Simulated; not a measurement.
Relaxed slabs of Se4W2 in one surface cell, with vacuum along the third vector.

The numbers are results of PBE with D3(BJ) dispersion (plane waves to 420 eV, PAW), not measurements.

Set-up: 6 atoms; mesh 9x9x1; 0.025 eV smearing; dipole correction on; all atoms relaxed in a fixed cell, which is stretched in the plane against real WSe2 and so lowers the gaps; symmetry of the start imposed; no spin, no spin-orbit, no U.

Slab A:

```xyz
6
Lattice="3.3595 0.0000 0.0000 -1.6798 2.9094 0.0000 0.0000 0.0000 27.5000" Properties=species:S:1:pos:R:3 pbc="T T T"
W      1.6798     0.9698     9.5665
Se     0.0000     1.9396     7.9083
Se     0.0000     1.9396    11.2208
W      0.0000     1.9396    15.8873
Se     3.3595     0.0000    14.2313
Se     3.3595     0.0000    17.5446
```

Slab B:

```xyz
6
Lattice="3.3595 0.0000 0.0000 -1.6798 2.9094 0.0000 0.0000 0.0000 27.5000" Properties=species:S:1:pos:R:3 pbc="T T T"
W      1.6798     0.9698     9.5649
Se     0.0000     1.9396     7.9067
Se     0.0000     1.9396    11.2218
W      1.6798     0.9698    16.5381
Se     0.0000     1.9396    14.8812
Se     0.0000     1.9396    18.1962
```

**Question.** Put the candidates in order of energy, lowest first, for PBE with D3(BJ) dispersion.

**Answer.** A (0.00 eV a cell, gap 0.99 eV), B (0.11 eV a cell, gap 1.27 eV)
